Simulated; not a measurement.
Starting structure for O on the 1x1 (100) surface of rock-salt TiC (cut with top plane C + Ti), one in a 1x1 cell, started at the site 'bridge C-Ti (span 2.2 Å)'.

```xyz
9
Lattice="3.0639 0.0000 0.0000 0.0000 3.0639 0.0000 0.0000 0.0000 25.5000" Properties=species:S:1:pos:R:3 pbc="T T T"
C      0.0000     0.0000     9.4610
Ti     1.5320     1.5320     9.5815
C      1.5320     1.5320    11.6665
Ti     0.0000     0.0000    11.6842
C      0.0000     0.0000    13.8335
Ti     1.5320     1.5320    13.8158
C      1.5320     1.5320    16.0390
Ti     0.0000     0.0000    15.9185
O      0.7660     0.7660    17.9590
```

Calculation: PBE (plane waves to 420 eV, PAW).

Slab: 9 atoms, 6.6 Å thick at the start under the adsorbate (thin: gaps and levels are the slab's own); k 10x10x1, smearing 0.1 eV, dipole-corrected; 4 atoms held, the rest relaxed; symmetry of the start imposed; no spin, no spin-orbit, no U, no dispersion correction. Held atoms (counted from 1): 1, 2, 3, 4.

Task: Which atoms move most when this structure relaxes, how far, and what energy is gained?

Result: the energy falls by 3.95 eV. At the end O is bonded to C (1.36 Å) and one Ti (2.01 Å), still on the mirror plane that the imposed symmetry holds it to. In PBE it is, or lies within 0.03 eV of, the lowest of the starts that converged. Moves over a fifth of the largest (Å, atoms counted from 1):

```csv
atom,Δx,Δy,Δz
O9,0.40,0.40,-0.79
```

Path of the relaxation:

```csv
step,E − E_final (eV),largest force component (eV/Å)
1,3.954,4.414
2,2.587,4.978
3,1.430,4.215
4,0.450,2.061
6,0.045,0.388
7,0.014,0.219
8,0.000,0.056
9,0.000,0.025
```
